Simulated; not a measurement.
System: antifluorite K₂O. Method: PBE0 (plane waves, PAW).

Numerical settings: plane-wave cutoff 460 eV, 8×8×8 k mesh, Fermi–Dirac smearing 0.01 eV, scalar-relativistic PAW data made under PBE.

The cell has the measured lattice: a = 6.440 Å, b = 6.440 Å, c = 6.440 Å, α = 90.00°, β = 90.00°, γ = 90.00°.

Q: Give the computed band gap and smallest direct gap on the k points sampled.

A: 
band gap: 3.73 eV (on the SCF k mesh) (indirect)
smallest direct gap on the k points sampled: 4.19 eV

Note: cell and atoms aren't relaxed at this level (pressure -0.7 GPa).

Computed values are for the static lattice.
